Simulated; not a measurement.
Consider SrO in the rock salt structure (space group Fm-3m, No. 225; a = 5.1602 Å). Axes: x, y, z lie along the cube axes.

Method: r2SCAN, PAW, 500 eV (scalar-relativistic without spin-orbit coupling), earlier PAW set.

Free-standing slabs (2 atom(s) a layer) normal to the z axis with 15 Å of vacuum; in-plane cell held at bulk.

One change was made to it. Results:

The band gap drops by 1.57 eV to 2.23 eV; the gap character comes out as direct at Γ.

### Question
Which change produced these results?
(A) 7 layers
(B) 1 layer
(C) 5 layers
(D) 2 layers
(E) 6 layers

### Answer
B, 1 layer. For comparison, the band gap in the other runs: 5 layers gives 2.95 eV; 7 layers gives 2.97 eV; 6 layers gives 2.96 eV; 2 layers gives 2.61 eV.

Whether these cells are dynamically stable was not tested. Labels are those of the standard path for the cell's own space group.
